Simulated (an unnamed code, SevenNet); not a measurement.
# Lattice constant a of AlB2-type AlB2: levels of theory against measurement

Reference value: 3.006 Å (measured, 300 K, not corrected to a static lattice, Al-deficient sample, Al0.89B2; as tabulated in Loa et al. (2002), arXiv:cond-mat/0206051).

```json
[
 {"level (code)": "SevenNet-0 (SevenNet)", "value (Å)": "3.013"},
 {"level (code)": "LDA (unnamed code)", "value (Å)": "(withheld)"},
 {"level (code)": "PBE (unnamed code)", "value (Å)": "3.007"},
 {"level (code)": "r²SCAN (unnamed code)", "value (Å)": "2.993"},
 {"level (code)": "HSE06 (unnamed code)", "value (Å)": "2.992"}
]
```

**Question.** Complete the blanks.

**Answer.** 
- LDA (unnamed code), value (Å): 2.974

Differences against the reference: SevenNet-0 +0.23 %, LDA -1.06 %, PBE +0.03 %, r²SCAN -0.43 %, HSE06 -0.47 %.

The reference is not for a static lattice or low temperature, so close values are not ranked against it.

The measured value isn't corrected to a static lattice, so vibrations enter the comparison. A static lattice is as a rule a little smaller than the measured one.  Cutoffs and k meshes differ between the levels. The unnamed code's density-functional and Hartree–Fock values are scalar-relativistic unless marked +SOC, with PAW data made under PBE.

Machine-learned potentials (SevenNet-0) are trained on DFT data, which may include these solids.

Differences are worked out from the printed values.
